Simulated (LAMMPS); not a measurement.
Pressure dependence of CuAu (L1_0) at 1560 K, from the melt.

All values are model results, not measurements: classical MD, pair style eam, the elements' _u3.eam files (universal-3 set of Foiles, Baskes and Daw) (LAMMPS).

```tsv
P (GPa)	state	volume	coordination number of Au by Cu	self-diffusion coefficient of Au (not corrected for cell size)
0	liquid	16.291 ± 0.002 Å³/atom	7.01 (counted to 3.78 Å)	(4.4 ± 0.1) × 10^-5 cm²/s
2	liquid	15.888 ± 0.001 Å³/atom	6.75 (counted to 3.66 Å)	(3.79 ± 0.05) × 10^-5 cm²/s
5	liquid	15.408 ± 0.002 Å³/atom	6.90 (counted to 3.66 Å)	(3.13 ± 0.05) × 10^-5 cm²/s
```

The coordination number at 0 GPa is counted to a longer distance than the other two, so its fall from 0 to 2 GPa is no effect of pressure.

Caution: a run this short can hold a crystal over, or a liquid under, the potential's own melting point, which these runs don't give.

Estimate the isothermal bulk modulus at zero pressure. A parabola P(ln V) through the three points gives −dP/d ln V = 72 GPa at zero pressure.

States go by the mean squared displacement: a species diffuses where it passes 1.5 Å², still rises and gives D over 1e-6 cm²/s; a crystal has left its structure where atoms lie 0.35 Å off their sites on average or a cubic box changes its shape by 3 %, or the axial ratios of another lie 8 % off the starting cell's, which the potential's own relaxation can also do.

Errors of D are the spread over four groups of atoms in one short run; a floor of about 5 %, a picked value, is safer.

Errors shown are sampling errors alone.
